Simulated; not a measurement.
Start from Rh₂Ge (space group Pnma, No. 62; a = 5.515 Å, b = 4.052 Å, c = 7.653 Å). Axes: x, y, z lie along a, b, c of the conventional cell.

(Cell as relaxed with PBE.)

Levels (PAW, earlier PAW set): PBE (420 eV, no spin-orbit coupling); r2SCAN (500 eV, spin-orbit coupling left out).

Each level relaxes its own structure.

| base | PBE | r2SCAN |
|---|---|---|
| volume per atom | 14.25 Å³ | 13.91 Å³ |
| band gap | zero | zero |

Modification: compressive biaxial strain of 1.04 % in the plane normal to [001], as in epitaxy on a mismatched substrate; the out-of-plane cell vector and the atoms relax.

```csv
quantity,PBE,r2SCAN
shortest interatomic distance,2.490 Å,[?]
"pressure (mean of the normal stresses, compression positive)",1.7 GPa,[?]
band gap,zero,[?]
```

**Question.** Predict the r2SCAN column.

**Answer.** 
- shortest interatomic distance, r2SCAN: 2.466 Å
- pressure (mean of the normal stresses, compression positive), r2SCAN: 1.8 GPa
- band gap, r2SCAN: zero

PBE's shortest interatomic distance lies 0.0249 Å above r2SCAN's (1.0 %); the two agree on the band gap. Neither level is exact; r2SCAN is the comparison here, not a measurement.

Without a gap, meshes like the base's 7×9×5 leave anisotropic stresses uncertain by several tenths of a GPa, and small strain energies with them. No phonon test of stability was made. The final runs are not spin-polarised. The zero or small gap of Rh2Ge can change with the level of theory.
